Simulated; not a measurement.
## Sb2Te3: stacking variants

Consider Sb₂Te₃ in the Bi2Te3 type structure (space group R-3m, No. 166; a = 4.287 Å, c = 30.930 Å (hexagonal axes)).

Each stacking is fully relaxed; a/√3 is a third of the long diagonal of a hexagonal layer's cell, and shifts in brackets are in units of the in-plane vectors.

Levels (PAW, earlier PAW set): r2SCAN+rVV10 (500 eV, no SOC); HSE06 (420 eV, scalar-relativistic without spin-orbit coupling).

Band gaps by level, all at the geometries relaxed with r2SCAN+rVV10:

| case | r2SCAN+rVV10 | HSE06 |
|---|---|---|
| base | 0.27 eV | 0.41 eV |
| one layer a cell, next layer not shifted, start P-3m1 | 0.42 eV | 0.57 eV |
| one layer a cell, next layer shifted by a/√3 one way, start R-3m | 0.65 eV | 0.75 eV |

Single points use the geometry relaxed with r2SCAN+rVV10. HSE06 was sampled on its mesh, a few special points and the semilocal edge points, so its gap is an upper bound. Spin-orbit coupling, missing from all these runs, inverts the band edges of Sb2Te3 at Γ in its real (base) stacking, so these gaps aren't to be set against measured ones. Stability against distortions was not tested. Sb2Te3 is a narrow-gap semiconductor in reality too.
